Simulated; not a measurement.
ZnS (zinc blende, F-43m): three-phonon plus isotope scattering at 300 K, which omits the four-phonon, boundary and defect scattering of a real crystal, from the program (plane waves, PAW) with several functionals, beside measured values. Phonon and k meshes: PBEsol 6×6×6 / 6×6×6; PBE 6×6×6 / 6×6×6. Another polymorph of this substance is known too; which is more stable was not tested here. Dynamical quadrupoles are not included in the interpolation of the phonons between the solved wave vectors. Unless called populations, κ holds the coherence term between modes besides the Boltzmann populations. Scattering mesh 17×17×17. Misses against the measured value stand in brackets.

```json
[
 {"quantity": "lattice thermal conductivity (W/(m K))", "PBEsol": "54.1 (+100 %)", "PBE": "36.6 (+36 %)", "measured": "27"}
]
```

Static volumes: PBEsol 19.22, PBE 20.17 Å³/atom. The lattice thermal conductivity falls with the volume in this order; PBE lies closest to the measured value, and PBE is high by 36 %.

These misses hold whatever the vibrational approximation and the meshes add; that part was not separated from the functional's.

Measured values: Cormac Toher, Corey Oses, Jose J. Plata et al., Physical Review Materials (2017), arXiv:1611.05714.

The PAW data sets were generated under PBE and serve the other functionals too.

The program is a code for electronic structure.
